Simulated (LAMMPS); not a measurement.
System: a symmetric tilt boundary about [001] in Ni (fcc), boundary plane (740) of one grain on (7-40) of the other.

Method: classical force field (static), pair style eam, the elements' _smf7.eam files (smf7), run in LAMMPS.

| Item | Value |
|---|---|
| boundary energy (lowest found) | 1.40 J/m² |
| excess volume | 0.33 Å |
| Σ | 65 |
| rotation about the axis | 59.49 ° |
| disorientation (full cubic symmetry) | 30.51 ° |
| largest excess energy of an atom | 0.47 eV |
| lattice constant at 0 K | 3.520 Å |
| cost | around 90 core-seconds (rough) |

Potential: the _smf7.eam files of the LAMMPS distribution; the Cu file's header cites Foiles, Phys Rev B 32, 7685 (1985).
